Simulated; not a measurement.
GaP under load (space group R3m), the program with PBEsol with spin-orbit coupling, rigid bands. Condition of this run: uniaxial stress along [111] of 2 GPa (compression positive) (the target of the relaxation). Band gap 1.34 eV, N_c = 4.57e19 cm⁻³ and N_v = 9.06e18 cm⁻³ at 300 K, direction-averaged conductivity masses of 0.347 mₑ (electrons) and 0.349 mₑ (holes). The stress makes them anisotropic: holes are much lighter along [111] than across it, electrons heavier. Take k_BT = 0.02585 eV.

### Question
What thermal injection velocity √(2k_BT/πm) limits a ballistic channel?

### Answer
9.13e6 cm/s for electrons and 9.11e6 cm/s for holes, a ratio of √(m_h/m_e) = 1.00, for dilute carriers and the averaged masses. Along a given direction the two differ.

### Question
Find the intrinsic carrier density and the intrinsic Fermi level.

### Answer
n_i = √(N_c N_v) exp(−E_g/2k_BT) = 2.03e19 × exp(−25.92) = 1.1e8 cm⁻³. The level lies (k_BT/2) ln(N_v/N_c) = -21 meV from mid-gap (positive towards the conduction band). Each 0.1 eV added to the gap lowers n_i by a factor of 6.9.

### Question
A film of it is 3 nm thick. Estimate the confinement energies in an infinite well.

### Answer
ħ²π²/(2m t²) = 0.376 eV·nm²/(m/mₑ × t²) gives 120 meV for electrons and 120 meV for holes, so the gap would widen to about 1.58 eV. Finite barriers and nonparabolic bands lower this, and with several valleys or bands the heaviest mass along the normal sets the lowest level, not this average.

Rigid bands with the computed gap, which PBEsol puts well below the real one, so the real n_i is orders of magnitude lower; masses take one relaxation time for all states.
